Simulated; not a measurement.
Base system: Na in the bcc (W type) structure (space group Im-3m, No. 229; a = 4.197 Å).

(Cell as relaxed with PBE.)

Levels (PAW, earlier PAW set): PBE (420 eV, spin-orbit coupling left out); r2SCAN (500 eV, spin-orbit coupling left out).

Each level relaxes its own structure.

```json
[
 {"base": "volume per atom", "PBE": "36.96 Å³", "r2SCAN": "37.64 Å³"},
 {"base": "lattice parameter a", "PBE": "4.197 Å", "r2SCAN": "4.222 Å"},
 {"base": "band gap", "PBE": "zero", "r2SCAN": "zero"}
]
```

It is then changed as follows: every Na is replaced by Eu; the structure is relaxed again.

```tsv
quantity	PBE	r2SCAN
largest site moment	7.01 μB	…
magnetic state	ferromagnetic	…
lattice parameter a	4.382 Å	…
band gap	zero	…
```

Predict the r2SCAN column.


- largest site moment, r2SCAN: 7.32 μB
- magnetic state, r2SCAN: ferromagnetic
- lattice parameter a, r2SCAN: 4.451 Å
- band gap, r2SCAN: zero

PBE's largest site moment lies 0.31 μB below r2SCAN's; PBE's lattice parameter a lies 0.069 Å below r2SCAN's (1.6 %); the two agree on the magnetic state and band gap. Neither level is exact; r2SCAN is the comparison here, not a measurement.

Other magnetic orders, which the real material may have, were not ruled out. The state of the 4f shell was not checked for lower solutions. Stability against distortions was not tested.
